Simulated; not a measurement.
A structure of (Zr,Sn)O2 alloy cell SnZrO4 (monoclinic (baddeleyite) start) off equilibrium:

```
CELL_PARAMETERS angstrom
     10.44008     0.00655    -1.25848
      0.00331     5.05652     0.00586
      0.26164     0.00724     5.62409
ATOMIC_POSITIONS crystal
  Sn 0.12424 0.50604 0.67357
  Zr 0.63740 0.46391 0.70542
  Sn 0.37322 0.51162 0.33326
  Zr 0.86545 0.51879 0.28650
  Zr 0.36908 0.97959 0.80840
  Sn 0.87555 0.99282 0.81095
  Sn 0.13118 0.02397 0.17793
  Zr 0.62834 0.00964 0.20165
  O  0.03827 0.22686 0.88059
  O  0.53380 0.19793 0.89274
  O  0.46197 0.77959 0.12228
  O  0.96531 0.80485 0.11417
  O  0.47090 0.70517 0.62737
  O  0.95532 0.71099 0.60660
  O  0.03809 0.30039 0.37806
  O  0.53372 0.27304 0.39818
  O  0.20948 0.76533 0.92177
  O  0.72432 0.75834 0.92150
  O  0.28955 0.23624 0.10130
  O  0.77787 0.24881 0.04407
  O  0.28555 0.28939 0.60279
  O  0.78125 0.22396 0.54811
  O  0.22143 0.76832 0.43221
  O  0.70871 0.70443 0.41058
```

Calculation: PBE (plane waves to 420 eV, PAW). Scalar-relativistic, without spin–orbit coupling. Its k-point mesh 2×4×4, Fermi–Dirac width 0.01 eV.

Q: What forces act on the atoms (eV/Å, in the order given), and what is the pressure?

A: 
| atom | Fx | Fy | Fz |
|---|---|---|---|
| Sn1 | 0.082 | -0.107 | 0.065 |
| Zr2 | 0.112 | -0.033 | 0.133 |
| Sn3 | -0.052 | -0.013 | -0.103 |
| Zr4 | 0.092 | 0.040 | -0.055 |
| Zr5 | 0.032 | -0.091 | -0.079 |
| Sn6 | -0.045 | 0.000 | -0.187 |
| Sn7 | -0.010 | 0.042 | 0.168 |
| Zr8 | -0.205 | -0.120 | 0.106 |
| O9 | -0.075 | 0.103 | 0.000 |
| O10 | 0.035 | 0.071 | -0.027 |
| O11 | 0.203 | 0.070 | -0.023 |
| O12 | -0.147 | -0.133 | 0.207 |
| O13 | 0.115 | 0.024 | 0.109 |
| O14 | -0.139 | -0.006 | -0.047 |
| O15 | -0.239 | 0.061 | -0.114 |
| O16 | 0.099 | -0.031 | -0.105 |
| O17 | 0.172 | 0.156 | -0.197 |
| O18 | -0.017 | -0.056 | -0.070 |
| O19 | 0.066 | -0.006 | -0.029 |
| O20 | -0.174 | 0.050 | 0.233 |
| O21 | 0.067 | -0.108 | 0.228 |
| O22 | -0.215 | 0.131 | 0.097 |
| O23 | 0.099 | -0.033 | -0.077 |
| O24 | 0.144 | -0.010 | -0.234 |

Pressure: -2.35 GPa.
